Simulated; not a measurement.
Base system: AlSb in the zinc blende structure (space group F-43m, No. 216; a = 6.2255 Å).

The change: an isotropic linear strain of −2.07 %, atoms relaxed at fixed cell.

Levels (PAW): PBE (420 eV, no spin-orbit coupling); r2SCAN (500 eV, no SOC); HSE06 (420 eV, without spin-orbit coupling); PBE+SOC (420 eV, with spin-orbit coupling).

One geometry, relaxed with PBE, under each level:

Notes on the quantities. hole mass: degenerate bands, along [100].

The valence-band top lists the three highest levels at Γ (Kramers pairs under SOC), from the VBM.

| level | band gap | lowest conduction level above the VBM at special points | valence-band top at Γ | electron mass | hole mass | pressure |
|---|---|---|---|---|---|---|
| PBE | 1.18 eV | X 1.19 eV; L 1.41 eV; U 1.68 eV; K 1.68 eV | 0.00, 0.00, 0.00 eV | 2.9 mₑ along k, 0.23 mₑ across (off the special points) | 0.100, 0.34, 0.34 mₑ (at Γ) | 3.55 GPa |
| r2SCAN | 1.45 eV | X 1.46 eV; L 1.82 eV; U 1.97 eV; K 1.97 eV | – | 2.9 mₑ along k, 0.22 mₑ across (off the special points) | 0.12, 0.34, 0.34 mₑ (at Γ) | 2.40 GPa |
| HSE06 | 1.72 eV | X 1.73 eV; L 2.06 eV; U 2.26 eV; Γ 2.58 eV | – | – | – | – |
| PBE+SOC | 0.97 eV | X 0.97 eV; L 1.20 eV; U 1.46 eV; K 1.46 eV | 0.00, 0.00, -0.68 eV | 2.9 mₑ along k, 0.23 mₑ across (off the special points) | 0.11, 0.32 mₑ (at Γ) | 3.53 GPa |

Single points use the geometry relaxed with PBE. Their cutoffs differ, which shifts pressures a little. The hybrid gap comes from the SCF mesh plus the semilocal run's edge points and a few special points and is an upper bound. The spin-orbit shifts are approximate. With Sb present, leaving out spin-orbit coupling can change the band edges. Effective masses come from finite differences of ±0.01 Å⁻¹. Along k means along the line from Γ to the band edge. Stability against distortions was not tested.
